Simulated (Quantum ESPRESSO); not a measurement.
**Pressure against volume in bcc Mo (space group 229) (Quantum ESPRESSO, LDA)**

```
Mo
1.0
   -1.51374     1.51374     1.51374
    1.51374    -1.51374     1.51374
    1.51374     1.51374    -1.51374
Mo
1
Direct
  0.00000   0.00000   0.00000
```

Method: LDA (PZ), GBRV 1.5 ultrasoft (LDA) pseudopotentials (plane waves; Quantum ESPRESSO). Settings: ecutwfc = 52 Ry; ecutrho = 416 Ry; occupations = smearing; smearing = fd; degauss = 0.0036749 Ry; potentials = {Mo: mo_lda_v1.uspp.F.UPF}; K_POINTS = automatic 26 26 26 0 0 0; conv_thr = 1e-10 Ry. The cell above is the first row's. The rows scale it uniformly. In all rows the k mesh is held.

| V (Å^3/atom) | P (GPa) |
|---|---|
| 13.874 | ? |
| 14.176 | 19.65 |
| 14.478 | 12.16 |
| 14.779 | 5.42 |
| 15.081 | -0.67 |
| 15.383 | -6.18 |
| 15.684 | -11.16 |
| 15.986 | -15.63 |
| 16.287 | -19.67 |

Question: Using a cubic, estimate the missing P at V = 13.874 from the other rows, showing the fit.

Answer: With u = V - 15.2, the rows have u = -1.0240, -0.7220, -0.4210, -0.1190, 0.1830, 0.4840, 0.7860, 1.0870. Least squares gives P = -2.921 - 18.4388·u + 3.1606·u² - 0.3451·u³. Residuals (row less fit): 0.005, -0.009, -0.008, 0.011, 0.012, -0.016, -0.001, 0.003; standard error 0.013 (degrees of freedom: 4). The fitted pressure is zero at V0 = 15.05, where dP/dV = -19.44, so B0 = -V0·dP/dV = 292 GPa. At the withheld row, u = -1.3260, so P = -2.921 - 18.4388 × (-1.3260) + 3.1606 × (-1.3260)² - 0.3451 × (-1.3260)³ = 27.891 GPa. The calculation gives 27.95 GPa, 0.059 GPa above the prediction (0.1 % of the range of P in the table). The row lies outside the fitted rows, so this is an extrapolation. From the scatter of the fitted rows alone, a prediction at this place has a standard error of 0.035 GPa, so the miss is 1.7 times that.

Carrying the step between the two nearest rows on in a straight line would have given 27.14, off by 0.81; series whose last step already gives the withheld value aren't shown. The scan was laid around a cell of about the measured size, scaled by a guess for this functional. Spin polarisation is off. Cutoffs and mesh are single choices, not tested for convergence of this quantity. Series with a scatter that would blur these digits, or in which a gap closes, are not shown.
